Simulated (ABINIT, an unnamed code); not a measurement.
An ABINIT input for a self-consistent single point of GaPt (P2_13, 8 atoms in the cell) (DFT, PBEsol, plane waves, norm-conserving pseudopotentials (PseudoDojo nc-sr-04 PBEsol standard)):

```
# GaPt, PseudoDojo nc-sr-04 PBEsol standard
pp_dirpath "./"
pseudos "Ga.upf, Pt.upf"
acell 3*1.0
rprim
         9.2582010318    0.0000000000    0.0000000000
         0.0000000000    9.2582010318    0.0000000000
         0.0000000000    0.0000000000    9.2582010318
natom 8
ntypat 2
znucl 31 78
typat 1 1 1 1 2 2 2 2
xcart
         0.8608275319    0.8608275319    0.8608275319
         3.7682729840    8.3973734999    5.4899280479
         5.4899280479    3.7682729840    8.3973734999
         8.3973734999    5.4899280479    3.7682729840
         3.6980032381    3.6980032381    3.6980032381
         0.9310972778    5.5601977937    8.3271037541
         8.3271037541    0.9310972778    5.5601977937
         5.5601977937    8.3271037541    0.9310972778
ecut 42 Ha
occopt 7
tsmear 0.2 eV
nband 77
kptopt 1
ngkpt 5 5 5
nshiftk 1
shiftk 0 0 0
nstep 60
tolvrs 1.0e-11
prtwf 0
prtden 0
enunit 2
```

Question: Write the same calculation as an input for the unnamed code.

Answer: This is the input that was run; spellings and numerical settings could be chosen otherwise.

Unnamed-code input:
```yaml
crystal:
  lattice:
    - [4.89922900, 0.00000000, 0.00000000]
    - [0.00000000, 4.89922900, 0.00000000]
    - [0.00000000, 0.00000000, 4.89922900]
  atoms:
    - { symbol: Ga, position_ang: [0.45553031, 0.45553031, 0.45553031] }
    - { symbol: Ga, position_ang: [1.99408419, 4.44369869, 2.90514481] }
    - { symbol: Ga, position_ang: [2.90514481, 1.99408419, 4.44369869] }
    - { symbol: Ga, position_ang: [4.44369869, 2.90514481, 1.99408419] }
    - { symbol: Pt, position_ang: [1.95689904, 1.95689904, 1.95689904] }
    - { symbol: Pt, position_ang: [0.49271546, 2.94232996, 4.40651354] }
    - { symbol: Pt, position_ang: [4.40651354, 0.49271546, 2.94232996] }
    - { symbol: Pt, position_ang: [2.94232996, 4.40651354, 0.49271546] }
kpoints:
  mp_grid: { grid: [5, 5, 5] }
hamiltonian:
  xc: pbesol
  pseudopotentials: { paw: { folder: ./paw }, kind: paw }
scf:
  occupations: { method: gaussian, width: 0.2 }
output:
  forces: true
  eigenvalues: true
  stress: true
```

Basis, cutoffs, solver keys and any potentials are the target program's own. This input uses DFT, PBEsol, plane waves, PAW files made with PBE.

The starting cell comes from a database of computed structures (which also holds hypothetical and non-ambient phases and stackings), without a prior relaxation at this level. Its lattice was rescaled by a random factor within 2.5 % of one.
